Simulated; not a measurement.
Consider the following.

```yaml
crystal:
  lattice:
    - [3.95758, 0.00000, 0.00000]
    - [0.00000, 4.18609, 0.00000]
    - [0.00000, 0.00000, 18.86692]
  atoms:
    - { symbol: Sn, position: [0.75000, 0.90791, 0.57900] }
    - { symbol: Sn, position: [0.25000, 0.40791, 0.42100] }
    - { symbol: S, position: [0.25000, 0.46669, 0.55796] }
    - { symbol: S, position: [0.75000, 0.96669, 0.44204] }
```

All values below come from PBE, rigid bands (plane waves, PAW, scalar-relativistic). Condition of this run: biaxial strain -3 %. How the cell was made: cell and atoms relaxed with PBE, then loaded as said.

Question: What conductivity effective mass do dilute holes have at 300 K?

Answer: 0.23 mₑ.

Question: Predict the electron conductivity mass (n e² τ/σ) at 300 K, by direction if it differs.

Answer: 0.45 (x), 0.40 (y) mₑ.

Question: And the band gap?

Answer: 1.30 eV at this level; semilocal functionals usually fall short of the measured gap.

Rigid bands, one relaxation time for all states, no polarons. Spin-orbit coupling is left out; it can shift the band edges and change the masses.
